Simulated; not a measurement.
AlNi: non-magnetic

Start from AlNi in the CsCl type structure (space group Pm-3m, No. 221; a = 2.8631 Å; non-magnetic).

Modification: the cell is relaxed again with spin polarisation off from the start. The base's relaxation began with a moment on Ni, which vanished, so its final run was non-magnetic too. Both columns therefore show the same state, and the zero shifts are no comparison with a magnetic one.

Calculations: r2SCAN (PAW; 500 eV plane waves; no SOC). k-mesh 16×16×16 (Γ-centred); smearing 0.05 eV (Fermi–Dirac).

```tsv
quantity	base	changed	shift
volume per atom	11.74 Å³	11.74 Å³	0.00 Å³
lattice parameter a	2.863 Å	2.863 Å	0.000 Å
space group (of the atoms, moments ignored)	Pm-3m (No. 221)	Pm-3m (No. 221)	–
energy relative to the base (σ→0)	0.00 eV/atom	0.00 eV/atom	0.00 eV/atom
band gap	zero	zero	–
```

Final structure:

```xyz
2
Lattice="2.8631 0.0000 0.0000 0.0000 2.8631 0.0000 0.0000 0.0000 2.8631" Properties=species:S:1:pos:R:3 pbc="T T T"
Al     0.0000     0.0000     0.0000
Ni     1.4316     1.4316     1.4316
```

Whether these cells are dynamically stable was not tested. Both final runs are without spin polarisation.
